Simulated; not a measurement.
We consider MgSe (P6₃mc, No. 186, 4 atoms in the cell; start mp-1018040; a measured phase of this formula has another space group), described by PBEsol (plane waves, PAW).

Settings: plane-wave cutoff 520 eV, 12×12×6 k mesh (along the axes of the cell as run), Fermi–Dirac smearing 0.01 eV, scalar-relativistic PAW data made under PBE.

Cell (relaxed with PBEsol):

```yaml
crystal:
  lattice:
    - [4.21934, 0.00000, 0.00000]
    - [-2.10967, 3.65406, 0.00000]
    - [0.00000, 0.00000, 6.78460]
  atoms:
    - { symbol: Mg, position: [0.66667, 0.33333, 0.49766] }
    - { symbol: Mg, position: [0.33333, 0.66667, 0.99766] }
    - { symbol: Se, position: [0.66667, 0.33333, 0.87734] }
    - { symbol: Se, position: [0.33333, 0.66667, 0.37734] }
```

Task: Give the computed band gap.

Result: 
- band gap: 2.52 eV (direct)

Spin–orbit coupling is not included.

A start named mp-… is a Materials Project structure, which need not be a measured phase.

The program is a quantum-chemistry and plane-wave code.
